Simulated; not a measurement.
Step 5 of the relaxation of Ti interstitial in TiAl (P4/mmm), charge 0: positions (Å) and forces (eV/Å). The numbers are results of PBE, PAW (plane waves to 420 eV), not measurements. 4×4×5 shifted k-points, no spin polarisation. The relaxation began from host sites. No random moves were made, so the site's symmetry is held. Other starts of this defect can end lower.

```
37
Lattice="8.4676 0.0000 0.0000 0.0000 8.4676 0.0000 0.0000 0.0000 8.1530" Properties=species:S:1:pos:R:3:forces:R:3 pbc="T T T"
Ti     1.2992     1.4113     2.3998    0.0187    0.0000   -0.1991
Al    -0.2197    -0.1964     0.0000    0.0241    0.1017    0.0000
Ti     1.2992     1.4113     5.7532    0.0187    0.0000    0.1991
Al    -0.0933    -0.0884     4.0765   -0.0162   -0.0455    0.0000
Ti     1.4333     4.1627     1.9082    0.0041    0.0381    0.0921
Al    -0.2197     3.0189     0.0000    0.0241   -0.1017    0.0000
Ti     1.4333     4.1627     6.2448    0.0041    0.0381   -0.0921
Al    -0.0933     2.9109     4.0765   -0.0162    0.0455    0.0000
Ti     1.4333     7.1275     1.9082    0.0041   -0.0381    0.0921
Al    -0.0463     5.6451     0.0000    0.0172    0.0000    0.0000
Ti     1.4333     7.1275     6.2448    0.0041   -0.0381   -0.0921
Al     0.0707     5.6451     4.0765   -0.1106    0.0000    0.0000
Ti     4.0843     1.4113     1.8704   -0.0269    0.0000    0.0836
Al     3.1943    -0.4015     0.0000   -0.0524    0.1136    0.0000
Ti     4.0843     1.4113     6.2825   -0.0269    0.0000   -0.0836
Al     2.8541    -0.0364     4.0765   -0.0141   -0.0180    0.0000
Ti     4.2766     4.2649     2.1815    0.0176    0.0169    0.0681
Al     3.1943     3.2241     0.0000   -0.0524   -0.1136    0.0000
Ti     4.2766     4.2649     5.9714    0.0176    0.0169   -0.0681
Al     2.8541     2.8590     4.0765   -0.0141    0.0180    0.0000
Ti     4.2766     7.0253     2.1815    0.0176   -0.0169    0.0681
Al     2.8589     5.6451     0.0000   -0.0524    0.0000    0.0000
Ti     4.2766     7.0253     5.9714    0.0176   -0.0169   -0.0681
Al     2.7434     5.6451     4.0765    0.1048    0.0000    0.0000
Ti     7.0429     1.4113     1.9492   -0.0352    0.0000    0.1194
Al     5.6775    -0.0434     0.0000    0.0680   -0.0248    0.0000
Ti     7.0429     1.4113     6.2037   -0.0352    0.0000   -0.1194
Al     5.6204     0.0730     4.0765   -0.0021   -0.0950    0.0000
Ti     7.0411     4.2625     2.0954    0.0264   -0.0175    0.0895
Al     5.6775     2.8659     0.0000    0.0680    0.0248    0.0000
Ti     7.0411     4.2625     6.0576    0.0264   -0.0175   -0.0895
Al     5.6204     2.7496     4.0765   -0.0021    0.0950    0.0000
Ti     7.0411     7.0277     2.0954    0.0264    0.0175    0.0895
Al     5.6152     5.6451     0.0000    0.0297    0.0000    0.0000
Ti     7.0411     7.0277     6.0576    0.0264    0.0175   -0.0895
Al     5.6983     5.6451     4.0765    0.0118    0.0000    0.0000
Ti     1.6333     1.4113     0.0000   -0.1206    0.0000    0.0000
```

The cell's energy here lies 0.024 eV above the relaxed end, reached after 9 steps.
